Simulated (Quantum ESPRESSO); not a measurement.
A user runs Quantum ESPRESSO on La₂C₃ (I-43d, 20 atoms in the cell) and asks whether the run is sound. The aim is a self-consistent single point with DFT, PBEsol, plane waves, GBRV 1.5 ultrasoft (PBESOL) pseudopotentials.

Cell that was meant: a = 7.7401 Å, b = 7.7401 Å, c = 7.7401 Å, α = 109.47°, β = 109.47°, γ = 109.47°.

Part of the input:

```fortran
/
&SYSTEM
    ibrav = 0
    nat = 19
    ntyp = 2
    ecutwfc = 40
    ecutrho = 200
```

The program printed (abridged):

```
     Message from routine setup:
     using ibrav=0 with symmetry is DISCOURAGED, use correct ibrav instead
     G-vector sticks info
   [... lines left out ...]
        k(    2) = (   0.1732051   0.1732051   0.0000000), wk =   0.0640000
        k(    3) = (   0.3464102   0.3464102   0.0000000), wk =   0.0640000
   [... 36 lines left out ...]

     Dense  grid:   114747 G-vectors     FFT dimensions: (  72,  72,  72)

     Smooth grid:    82471 G-vectors     FFT dimensions: (  60,  60,  60)

     Initial potential from superposition of free atoms

     starting charge     131.7644, renormalised to     132.0000

     negative rho (up, down):  6.028E-01 0.000E+00
     Self-consistent Calculation

     iteration #  1     ecut=    40.00 Ry     beta= 0.70

---- Real-time Memory Report at c_bands before calling an iterative solver
          1071 MiB given to the printing process from OS
           623 MiB allocation reported by mallinfo(arena+hblkhd)
------------------

     negative rho (up, down):  5.503E-01 0.000E+00

     total energy              =    -941.67790633 Ry
     estimated scf accuracy    <       4.00714094 Ry

     iteration #  2     ecut=    40.00 Ry     beta= 0.70

   [... lines left out ...]
           700 MiB allocation reported by mallinfo(arena+hblkhd)
------------------

     negative rho (up, down):  4.493E-01 0.000E+00

     total energy              =    -943.82634146 Ry
     estimated scf accuracy    <          2.0E-10 Ry

     iteration # 26     ecut=    40.00 Ry     beta= 0.70

---- Real-time Memory Report at c_bands before calling an iterative solver
          1681 MiB given to the printing process from OS
           700 MiB allocation reported by mallinfo(arena+hblkhd)
------------------

     negative rho (up, down):  4.493E-01 0.000E+00
     End of self-consistent calculation

     the Fermi energy is    11.2508 ev

!    total energy              =    -943.82634147 Ry
     estimated scf accuracy    <          6.7E-11 Ry
     smearing contrib. (-TS)   =      -0.00006681 Ry
     internal energy E=F+TS    =    -943.82627465 Ry

     convergence has been achieved in  26 iterations

     negative rho (up, down):  4.493E-01 0.000E+00

     Forces acting on atoms (cartesian axes, Ry/au):

     atom    1 type  1   force =    -0.00182809    0.01265631   -0.01146497
     atom    2 type  1   force =    -0.02100921    0.01019090    0.01083965
     atom    3 type  1   force =     0.00472281   -0.01992839    0.01087656
     atom    4 type  1   force =     0.01522451   -0.00990128   -0.00476495
   [... lines left out ...]
     Total force =     0.074385     Total SCF correction =     0.000021
   [... lines left out ...]

     negative rho (up, down):  4.493E-01 0.000E+00
          total   stress  (Ry/bohr**3)                   (kbar)     P=      -82.74
  -0.00053238   0.00000000   0.00001136          -78.32        0.00        1.67
   0.00000000  -0.00056565  -0.00000000            0.00      -83.21       -0.00
   0.00001136   0.00000000  -0.00058938            1.67        0.00      -86.70

   JOB DONE.
```

**Question.** Can these results be used? Check the input.

**Answer.** The run is not sound. The fault is an atom count that does not match the list of atoms. The program trusts the stated count: too many runs off the end of the list, too few drops the atoms left over, here the last C, with only a warning that its line was ignored. To fix it, make the count match the list. The run converged in 26 iterations without an error; against the sound input the pressure goes from -7.24 to -8.27 GPa and the largest force goes from 0.315 to 0.662 eV/Å. The full log also holds: “Warning: card C     4.2223813762    5.0690532897    0.0000000000 ignored” and “c_bands:  2 eigenvalues not converged”.

An input that runs soundly differs in these lines (not the only fix; some lines may just follow from the change or write a value another way):
```diff
-    nat = 19
+    nat = 20
```

With that input, the run converged in 14 iterations: free energy E − TS -12999.1475 eV; Fermi level (on the code's own zero) 11.57 eV; pressure -7.24 GPa; largest force (vector length) 0.315 eV/Å (DFT, PBEsol, plane waves, GBRV 1.5 ultrasoft (PBESOL) pseudopotentials).

On the sound input: the starting cell comes from a database of computed structures (which also holds hypothetical and non-ambient phases and stackings), without a prior relaxation at this level. Its lattice was rescaled by a random factor within 2.5 % of one. With a pressure of about -7 GPa the cell is away from its equilibrium volume at this level.
